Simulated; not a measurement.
Consider the following.

Host crystal: monoclinic HfO2, with a band gap (PBE, scalar-relativistic without spin-orbit coupling).

End structure of H on the 1x1 (100) surface of monoclinic HfO2 (cut with top plane 2 O), one in a 1x1 cell, started at the site 'hollow O-O-O':

```yaml
crystal:
  lattice:
    - [5.21201, 0.00000, 0.00000]
    - [0.00000, 5.35246, 0.00000]
    - [0.00000, 0.00000, 28.50000]
  atoms:
    - { symbol: O, position: [0.18629, 0.86339, 0.33630] }
    - { symbol: O, position: [0.31371, 0.36339, 0.33630] }
    - { symbol: Hf, position: [0.07292, 0.16028, 0.37287] }
    - { symbol: Hf, position: [0.42708, 0.66028, 0.37287] }
    - { symbol: O, position: [0.73895, 0.90072, 0.39944] }
    - { symbol: O, position: [0.76105, 0.40072, 0.39944] }
    - { symbol: O, position: [0.24321, 0.43921, 0.42373] }
    - { symbol: O, position: [0.25679, 0.93921, 0.42373] }
    - { symbol: Hf, position: [0.55357, 0.17504, 0.45058] }
    - { symbol: Hf, position: [0.94643, 0.67504, 0.45058] }
    - { symbol: O, position: [0.66702, 0.50181, 0.48738] }
    - { symbol: O, position: [0.83298, 0.00181, 0.48738] }
    - { symbol: O, position: [0.17159, 0.67614, 0.51173] }
    - { symbol: O, position: [0.33746, 0.17018, 0.51389] }
    - { symbol: Hf, position: [0.05316, 0.99130, 0.54924] }
    - { symbol: Hf, position: [0.44906, 0.49554, 0.54947] }
    - { symbol: O, position: [0.74703, 0.73736, 0.57881] }
    - { symbol: O, position: [0.76244, 0.25132, 0.57397] }
    - { symbol: O, position: [0.25555, 0.25515, 0.60364] }
    - { symbol: O, position: [0.25827, 0.75873, 0.60225] }
    - { symbol: Hf, position: [0.57833, 0.01754, 0.62462] }
    - { symbol: Hf, position: [0.95496, 0.48977, 0.62444] }
    - { symbol: O, position: [0.74452, 0.26852, 0.66549] }
    - { symbol: O, position: [0.78615, 0.77153, 0.66945] }
    - { symbol: H, position: [0.84985, 0.84774, 0.69793] }
```

Slab: 25 atoms, 9.3 Å thick at the start under the adsorbate (thin: gaps and levels are the slab's own); k 4x4x1, smearing 0.01 eV, dipole-corrected; 12 atoms held, the rest relaxed; no symmetry held; spin-polarised, no spin-orbit, no U, no dispersion correction. The starting moment vanished; with an odd number of electrons and no moment, the slab is a metal with a partly filled band. At the end it is bonded to O. In PBE it is, or lies within 0.03 eV of, the lowest of the starts that converged.

A negative adsorption energy means that the adsorbate is more stable on the surface than in its reference.

### Question
Estimate the adsorption energy against ½ H2(g) that PBE returns for this input.

### Answer
98 kJ/mol

### Question
How far below the top vacuum level does the highest filled level on the k-mesh lie in PBE?

### Answer
2.49 eV

### Question
What is the computed change of the step from the bottom to the top vacuum level, against the clean slab (PBE)?

### Answer
-1.46 eV
